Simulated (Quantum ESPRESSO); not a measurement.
A working Quantum ESPRESSO input for Lu₂MgS₄ (Fd-3m, 14 atoms in the cell) (DFT, LDA (PZ), plane waves, SSSP 1.1.2 efficiency (PBE) pseudopotentials):

```fortran
&CONTROL
   calculation = 'scf'
   prefix = 'scf'
   outdir = './work'
   pseudo_dir = './'
   tprnfor = .true.
   tstress = .true.
/
&SYSTEM
   ibrav = 2
   celldm(1) = 20.69061134
   nat = 14
   ntyp = 3
   ecutwfc = 50
   ecutrho = 400
   occupations = 'smearing'
   smearing = 'methfessel-paxton'
   degauss = 0.019992
   input_dft = 'pz'
/
&ELECTRONS
   conv_thr = 1.0d-10
/
ATOMIC_SPECIES
Lu   174.9668  Lu.GGA-PBE-paw-v1.0.UPF
S     32.0600  s_pbe_v1.4.uspp.F.UPF
Mg    24.3050  Mg.pbe-n-kjpaw_psl.0.3.0.UPF
ATOMIC_POSITIONS {angstrom}
Lu   -6.84312500    6.84312500    6.84312500
Lu   -4.10587500    6.84312500    4.10587500
Lu   -4.10587500    4.10587500    6.84312500
Lu   -6.84312500    4.10587500    4.10587500
S    -4.09492600    4.09492600    4.09492600
S    -6.83217600    9.59132400    6.83217600
S    -6.85407400    6.85407400    4.09492600
S    -9.59132400    6.83217600    6.83217600
S    -6.85407400    4.09492600    6.85407400
S    -9.59132400    9.59132400    9.59132400
S    -4.09492600    6.85407400    6.85407400
S    -6.83217600    6.83217600    9.59132400
Mg    0.00000000    0.00000000    0.00000000
Mg   -2.73725000    2.73725000    2.73725000
K_POINTS {automatic}
2 2 2  0 0 0
```

The run converged in 14 iterations: free energy E − TS -61339.8554 eV; top of the valence band (on the code's own zero) 6.82 eV; gap on the k-point mesh 1.35 eV; pressure -4.51 GPa; largest force (vector length) 1.978 eV/Å. Each of these slips is then made, one at a time:

(1)
```diff
-/
-&ELECTRONS
-   conv_thr = 1.0d-10
```

(2)
```diff
+   tot_charge = 1
```

Q: How does each altered input end?

A: 
(1) A required namelist left out. The program stopped before any SCF iteration.
```
Error in routine  read_namelists (1):
bad line in namelist &electrons: "2 2 2  0 0 0" (error could be in the previous line)
```

(2) An unintended net charge. The run converged in 13 iterations without an error; against the sound input the pressure goes from -4.51 to -10.49 GPa, the largest force goes from 1.978 to 1.948 eV/Å and no clean gap remains on the mesh (levels overlap or are partly filled), against 1.35 eV before. The full log also holds: “c_bands:  4 eigenvalues not converged” and “c_bands:  2 eigenvalues not converged”.

The starting cell comes from a database of published, mostly measured structures (it also holds non-ambient and calculated ones), without a prior relaxation at this level. Spin-orbit coupling is off. In the base run, with a pressure of about -5 GPa the cell is away from its equilibrium volume at this level. In the base run, forces exceed 1 eV/Å.

Left out of this page: 3 runs of the series outside the window shown, repeating another row's setting, or not comparable.
